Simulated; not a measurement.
Input:

```
ScF3
1.0
    2.77223     1.60055     4.46300
   -2.77223     1.60055     4.46300
    0.00000    -3.20110     4.46300
Sc F
2 6
Direct
  0.32965   0.32965   0.32965
  0.67035   0.67035   0.67035
  0.69638   0.45597   0.08290
  0.30362   0.54403   0.91710
  0.08290   0.69638   0.45597
  0.91710   0.30362   0.54403
  0.45597   0.08290   0.69638
  0.54403   0.91710   0.30362
```

No spin polarisation.

Method: r2SCAN+rVV10 (PAW; 500 eV plane waves; no SOC), earlier PAW set. Γ-centred 7×7×7 mesh, Fermi–Dirac width 0.05 eV.

Problem. Predict the gap character and space group.

Solution. 
- Gap character = indirect, Γ → F
- Space group = R-3 (No. 148)

Stability against distortions was not tested. The final runs are not spin-polarised. The cell was made from ScCl3 by this change: Cl → F; the result is a hypothetical phase, not in the database extracts checked.
